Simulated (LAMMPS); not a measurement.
An MD run on a wire of HgSe (zinc blende), 30 Å across along [111] of the conventional cell, 2286 atoms, pulled at 1e+09 /s and 300 K to an engineering strain of 0.35.

Computed with classical MD, pair style sw, file CdTeZnSeHgS0.sw, run in LAMMPS.

```yaml
Young's modulus (slope to 2 % strain): 48 GPa
stress_at_the_first_drop: 4.1 GPa
strain_at_the_first_drop: 0.12
largest_stress: 4.1 GPa
mean_stress_over_the_last_third: 0.28 GPa
cost: about 9 core-minutes (a rough figure)
```

Potential: file CdTeZnSeHgS0.sw of the LAMMPS distribution; its header cites Zhou, Ward, Martin, van Swol, Cruz-Campa, and D. Zubia, Phys. Rev. B, 88, 085309 (2013).

| engineering strain | engineering stress (GPa) |
|---|---|
| 0.002200 | 0.040 |
| 0.005700 | 0.363 |
| 0.009200 | 0.403 |
| 0.01270 | 0.610 |
| 0.01620 | 0.778 |
| 0.01970 | 0.914 |
| 0.02320 | 1.10 |
| 0.02670 | 1.27 |
| 0.03020 | 1.44 |
| 0.03370 | 1.59 |
| 0.03720 | 1.71 |
| 0.04070 | 1.90 |
| 0.04420 | 2.07 |
| 0.04770 | 2.20 |
| 0.05120 | 2.36 |
| 0.05480 | 2.46 |
| 0.05830 | 2.66 |
| 0.06180 | 2.75 |
| 0.06530 | 2.87 |
| 0.06880 | 3.01 |
| 0.07230 | 3.10 |
| 0.07580 | 3.23 |
| 0.07930 | 3.29 |
| 0.08280 | 3.38 |
| 0.08630 | 3.48 |
| 0.08980 | 3.54 |
| 0.09330 | 3.62 |
| 0.09680 | 3.69 |
| 0.1003 | 3.77 |
| 0.1038 | 3.88 |
| 0.1073 | 3.94 |
| 0.1108 | 3.91 |
| 0.1143 | 4.01 |
| 0.1178 | 4.06 |
| 0.1213 | 4.06 |
| 0.1248 | 3.94 |
| 0.1283 | 3.25 |
| 0.1318 | 1.54 |
| 0.1353 | 0.688 |
| 0.1388 | 0.577 |
| 0.1424 | 0.548 |
| 0.1459 | 0.564 |
| 0.1494 | 0.682 |
| 0.1529 | 0.636 |
| 0.1564 | 0.649 |
| 0.1599 | 0.708 |
| 0.1634 | 0.706 |
| 0.1669 | 0.635 |
| 0.1704 | 0.717 |
| 0.1739 | 0.779 |
| 0.1774 | 0.775 |
| 0.1809 | 0.803 |
| 0.1844 | 0.828 |
| 0.1879 | 0.879 |
| 0.1914 | 0.940 |
| 0.1949 | 0.882 |
| 0.1984 | 0.848 |
| 0.2019 | 0.599 |
| 0.2054 | 0.476 |
| 0.2089 | 0.645 |
| 0.2124 | 0.604 |
| 0.2159 | 0.495 |
| 0.2194 | 0.530 |
| 0.2229 | 0.440 |
| 0.2264 | 0.422 |
| 0.2300 | 0.410 |
| 0.2335 | 0.479 |
| 0.2370 | 0.400 |
| 0.2405 | 0.341 |
| 0.2440 | 0.357 |
| 0.2475 | 0.452 |
| 0.2510 | 0.496 |
| 0.2545 | 0.496 |
| 0.2580 | 0.454 |
| 0.2615 | 0.201 |
| 0.2650 | 0.295 |
| 0.2685 | 0.275 |
| 0.2720 | 0.419 |
| 0.2755 | 0.297 |
| 0.2790 | 0.396 |
| 0.2825 | 0.307 |
| 0.2860 | 0.263 |
| 0.2895 | 0.321 |
| 0.2930 | 0.314 |
| 0.2965 | 0.380 |
| 0.3000 | 0.375 |
| 0.3035 | 0.308 |
| 0.3070 | 0.258 |
| 0.3105 | 0.357 |
| 0.3140 | 0.049 |
| 0.3176 | 0.132 |
| 0.3211 | 0.136 |
| 0.3246 | 0.163 |
| 0.3281 | 0.184 |
| 0.3316 | 0.048 |
| 0.3351 | 0.177 |
| 0.3386 | 0.079 |
| 0.3421 | 0.208 |
| 0.3456 | 0.084 |
| 0.3491 | 0.100 |
